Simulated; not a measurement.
## One system, several functionals: AlN (wurtzite), prismatic {10-10} plane, cut in the gap of 1.81 Å between AlN and AlN layers, slip along 1/3<11-20>

Plane waves (420 eV; r2SCAN 500 eV), PAW. Every level runs on PBE's geometry and lattice, references too; where a level's own lattice differs, its energies carry a bias. One fault in a tilted cell, atoms relaxed along the normal alone, height held. The relaxation kept the symmetry of its start, so a lower minimum of less symmetry isn't excluded. Γ-centred 8×5×2 mesh, Fermi-Dirac smearing of 0.05 eV. No spin-orbit coupling.

| level | highest fault energy of the shifts 1/6, 1/3, 1/2 and 2/3 (J/m²) | pressure of the bulk reference at PBE's lattice (GPa) | cost of a single point against PBEsol's (rough) |
|---|---|---|---|
| LDA | 2.63 | -8.1 | 1.0 |
| PBEsol | (withheld) | (withheld) | 1 |
| PBE | 2.56 | 0.0 | like PBEsol |
| r2SCAN | 2.82 | (withheld) | 2 |

Question: Fill in the missing entries.

Answer: 
- PBEsol, highest fault energy of the shifts 1/6, 1/3, 1/2 and 2/3 (J/m²): 2.52
- PBEsol, pressure of the bulk reference at PBE's lattice (GPa): -3.4
- r2SCAN, pressure of the bulk reference at PBE's lattice (GPa): -4.6
